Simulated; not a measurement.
Ru vacancy in hcp Ru (start: the Ru site; 48-site cell, 4×4×4 shifted sampling), host crystal and elements as references (Δμ(Ru) = 0.00 eV; only phases computed here count, gases as isolated molecules at 0 K). Method: PBE, PAW (plane waves to 420 eV). In charge state 0 (not spin-polarised) the formation energy is 2.78 eV. The crystal has 7.26 × 10^22 Ru sites per cm³.

Task: Estimate the equilibrium concentration at 900 K in the dilute limit, leaving out vibrational entropy and degeneracy.

Result: kT = 0.0776 eV; c = N exp(−E_f / kT) = 7.26 × 10^22 × exp(−35.8) ≈ 2 × 10^7 cm^-3. An error of 0.2 eV in E_f moves this by a factor of 13.
